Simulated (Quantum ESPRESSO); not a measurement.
Sensitivity of a calculation on CdSe (P6_3mc, 8 atoms in the cell) to its settings

```
CELL_PARAMETERS angstrom
      4.36969     0.00000     0.00000
     -2.18485     3.78426     0.00000
      0.00000     0.00000    14.30525
ATOMIC_POSITIONS crystal
  Cd 0.00000 0.00000 0.00000
  Cd 0.00000 0.00000 0.50000
  Cd 0.66667 0.33333 0.75018
  Cd 0.33333 0.66667 0.25018
  Se 0.00000 0.00000 0.81216
  Se 0.00000 0.00000 0.31216
  Se 0.66667 0.33333 0.56329
  Se 0.33333 0.66667 0.06329
```

Base run A: PBE, GBRV 1.5 ultrasoft (PBE) pseudopotentials (Quantum ESPRESSO 7.5), self-consistent single point.

Its settings: ecutwfc = 40 Ry; ecutrho = 200 Ry; occupations = smearing; smearing = gaussian; degauss = 0.019992 Ry; potentials = {Cd: cd_pbe_v1.uspp.F.UPF, Se: se_pbe_v1.uspp.F.UPF}; K_POINTS = automatic 5 5 2 0 0 0; conv_thr = 1e-10 Ry.

The starting cell was generated: these elements placed on a structure prototype, without a prior relaxation; it need not be a known phase or ordering of this composition. Its lattice was rescaled by a random factor within 2.5 % of one. The run gives no clean gap (levels at the Fermi energy touch, overlap or are partly filled at this smearing), which alone does not show that the compound is a metal.

ΔF is the free energy per atom less that of run A. A dash stands where there is no value to compare (another energy zero or no entropy term, no result, no spin, no clean gap, or a mesh too coarse for one). Absolute energies have different zeros for different potentials, functionals, Hubbard and dispersion terms and are not compared across them.

Runs G sample the zone with one or two k-points, far too few for so small a cell.

Run A gave: pressure (GPa) 0.30; largest force (eV/Å) 0.079; k-points 10; valence electrons 72.

Runs:
- B: degauss: 0.019992 Ry → 0.002205 Ry; K_POINTS: automatic 5 5 2 0 0 0 → automatic 6 6 2 0 0 0
- C: vdw_corr: default → grimme-d3; dftd3_version: default → 4; dftd3_threebody: default → true [PBE-D3(BJ) with three-body term]
- D: K_POINTS: automatic 5 5 2 0 0 0 → automatic 10 10 3 0 0 0
- E: conv_thr: 1e-10 Ry → 0.0073 Ry
- F: 1 x 2 x 1 supercell, mesh divided and rounded up; K_POINTS: automatic 5 5 2 0 0 0 → automatic 5 3 2 0 0 0
- G: K_POINTS: automatic 5 5 2 0 0 0 → automatic 2 2 1 1 1 1
- H: input_dft: default → vdw-df-ob86 [optB86b-vdW]
- I: mixing_beta: default → 0.5; mixing_mode: default → local-TF
- J: mixing_beta: default → 0.9

**Question.** What does run E change against A?

**Answer.** The free energy rises by 1.7 meV/atom, the pressure goes from 0.30 to 7.78 GPa and the largest force goes from 0.079 to 0.090 eV/Å.

**Question.** What does run D change against A?

**Answer.** The free energy drops by 3.3 meV/atom, the pressure moves little (0.30 to 0.27 GPa) and the largest force moves little (0.079 to 0.082 eV/Å).

**Question.** What does run C change against A?

**Answer.** The pressure goes from 0.30 to -1.42 GPa and the largest force moves little (0.079 to 0.080 eV/Å).

```csv
run,ΔF (meV/atom),pressure (GPa),largest force (eV/Å),k-points,valence electrons
A,0.00,0.30,0.079,10,72
B,-1.97,0.27,0.081,14,72
C,–,-1.42,0.080,10,72
D,-3.3,0.27,0.082,28,72
E,1.72,7.78,0.090,10,72
F,-1.43,0.28,0.079,16,144
G,-68.7,-0.16,0.150,2,72
H,–,-1.08,0.082,10,72
I,0.00,0.30,0.079,10,72
J,0.00,0.29,0.079,10,72
```
